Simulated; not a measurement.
Defect: interstitial Li in CaCl2 (Pnnm), charge state +1. The step: a direct jump of one Li atom; the atom moves 2.28 Å along (0.00, 0.00, 0.54) of the unit cell; the moving atom starts with neighbours 4 Cl at 2.39 Å and ends with 4 Cl at 2.39 Å. A PBE band (plane-wave PAW, the Γ point alone, 72 host sites, 71 SCF runs with any check of the saddle's order, static, no finite-size correction) gives a forward barrier of 0.081 eV. The saddle point's order was not checked, and it lies on a symmetry element of the cell, where a band can be held. The charge state is imposed; whether it is stable for some Fermi level was not computed. Sites that were not tried may lie lower.

Single points at the band's start and saddle point can refine it. Rough cost of one point, in units of the band's mean SCF on the same machine:

```tsv
Level	Cost of one point
PBE, a 2×2×2 k-point mesh shifted by half a step	about 9
r2SCAN at 500 eV, the Γ point alone	about 2
```

Task: Which of these move the barrier by more than 0.1 eV, and how far does each move it?

Result: Not one does. PBE, a 2×2×2 k-point mesh shifted by half a step: 0.00 eV; r2SCAN at 500 eV, the Γ point alone: 0.00 eV. Each functional is compared with PBE at the same k-points.

The program is a quantum-chemistry and plane-wave code.
